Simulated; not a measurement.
## A computed series for SiC: response to strain

The parent structure is SiC in the wurtzite structure (space group P6_3mc, No. 186; a = 3.0920 Å, c = 5.0743 Å).

Strains are applied to the cell and any free atomic positions relax.

Method: PBE (plane waves to 420 eV, PAW, no SOC).

Candidates:
(a) isotropic strain −1.80 %
(b) isotropic strain −1.20 %
(c) isotropic strain −3.00 %
(d) isotropic strain −2.40 %

Notes on the quantities. energy relative to the base: free energy F.

Order them by energy relative to the base, lowest first.

(b) isotropic strain −1.20 % (+9.4 meV/atom), (a) isotropic strain −1.80 % (+22 meV/atom), (d) isotropic strain −2.40 % (+39 meV/atom), (c) isotropic strain −3.00 % (+62 meV/atom)

No phonon test of stability was made.

The program is a quantum-chemistry and plane-wave code.
